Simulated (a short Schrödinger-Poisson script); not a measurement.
Structure: gated Al0.25Ga0.75N/GaN polarisation-induced gas, at 77 K.

| layer | material | thickness (nm) | Na (cm⁻³) |
|---|---|---|---|
| 1 | Al0.25Ga0.75N | 15 | - |
| 2 | GaN | 6000 | 3e15 |

Constants are typed, rounded textbook-type inputs, not results; the design itself was drawn at random and stands for no fabricated device. Al0.25Ga0.75N: permittivity 9.35, conduction-band edge (eV) 0.336, gap (eV) 3.91, electron mass (mₑ) 0.23, Nv at 300 K (cm⁻³) 4.6e19. GaN: permittivity 9.5, conduction-band edge (eV) 0, gap (eV) 3.43, Nv at 300 K (cm⁻³) 4.6e19.

Channel valleys (confinement mass, in-plane density-of-states mass, number): Γ 0.2, 0.2, 1. At the gate the conduction-band edge of layer 1 lies 1.27 eV − eVg above the Fermi level of the channel; the field vanishes at the back. Sheet of polarisation charge: +1.2e13 e/cm² at 15 nm from the gate. The barrier under the gate holds no holes. Gaps are held at their typed values at every temperature. Mesh 0.08 nm at interfaces.

From a short Schrödinger-Poisson script (our own, NumPy): 1D Poisson equation in equilibrium, electrons quantum, Hartree (BenDaniel-Duke, 40 states a valley, the channel's in-plane mass for all, wave functions free to enter the barrier), parabolic valleys, classical holes, full ionisation, no traps, pinning or gate leakage.

Q: List the lowest subbands of each valley and their electrons at Vg = 0.5 V.

A: 
| valley | subband | energy from the Fermi level (meV) | electrons (cm⁻²) | share (%) |
|---|---|---|---|---|
| Γ | 0 | -102.1 | 8.53e12 | 93.7 |
| Γ | 1 | -3.8 | 5.65e11 | 6.2 |
| Γ | 2 | 33.2 | 3.72e9 | 0.0 |

All electrons: 9.10e12 cm⁻².
